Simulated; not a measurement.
Lattice parameter c of TiH2 (I4/mmm, No. 139, 3 atoms in the cell; start mp-24726; the tetragonally distorted fluorite structure, which TiH2 takes at low temperature) at several levels of theory

No measured value is used here.

```csv
level (code),value (Å)
LDA,4.111
PBE-D3(BJ),4.121
r²SCAN+rVV10,___
```

Q: Complete the blanks.

A: 
- r²SCAN+rVV10, value (Å): 4.165

LDA, PBE-D3(BJ), r²SCAN+rVV10: the relaxation could not lower the start's symmetry, so the cell can be a saddle point above a distorted one. Cutoffs differ between the levels. The program's density-functional and Hartree–Fock values are scalar-relativistic unless marked +SOC, with PAW data made under PBE.

A start named mp-… is a Materials Project structure, which need not be a measured phase.
